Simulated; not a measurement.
Density of states of monolayer GeSe above the conduction band minimum, HSE06, rigid bands; cell area 17.00 Å².

```tsv
energy from edge (eV)	10⁻³ states/eV/cell
0.006	255
0.031	251
0.056	524
0.081	532
0.106	564
0.131	606
0.156	657
0.181	734
0.206	835
0.231	969
0.256	1120
0.281	1220
0.319	1300
0.344	1360
0.369	1440
0.394	1530
0.419	1590
0.444	1640
0.469	1740
0.494	1850
0.519	1980
0.544	4290
0.569	4670
0.594	4720
```

### Question
What effective density of states at 300 K does this give (∫ g(E) exp(−E/k_BT) dE, both spins, divided by the cell's size)?

### Answer
4.7e12 cm⁻².

Spin-orbit coupling is left out. Geometry: cell and atoms relaxed with PBE.
